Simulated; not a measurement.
The reference is HgSe in the zinc blende structure (space group F-43m, No. 216).

Space group F-43m (No. 216); a = b = c = 6.1333 Å, α = β = γ = 90.00°

```csv
atom,site,symmetry,x,y,z
Se,4d,-43m,0.7500,0.7500,0.7500
Hg,4a,-43m,0.0000,0.0000,0.0000
```
(The calculation used a cell of 2 atoms; values per cell refer to that cell.)

All numbers come from PBEsol, spin-orbit coupling left out.

Before the change:

| Quantity | Value |
|---|---|
| Density | 8.05 g/cm³ |
| Band gap | zero |
| Shortest interatomic distance | 2.656 Å |

One thing is altered: cell and atoms relaxed at a pressure of 0.3 GPa.

**Question.** How does this affect the density?

**Answer.** The density grows by 0.047 g/cm³ to 8.09 g/cm³.

**Question.** What does the calculation give for the band gap after the change?

**Answer.** The band gap remains zero.

**Question.** How does this affect the shortest interatomic distance?

**Answer.** The shortest interatomic distance falls by 0.005 Å (2.656 Å → 2.651 Å).

A case with no gap was solved on a k-mesh chosen for an insulator, which is coarse for it. With Hg present, leaving out spin-orbit coupling can change the band edges. Load acts through the strain it causes; cell and atoms are relaxed under it. No phonon test of stability was made. The final runs are not spin-polarised. The zero gap is a property of the material: zinc blende HgSe is a semimetal, whose filled and empty bands touch at Γ.
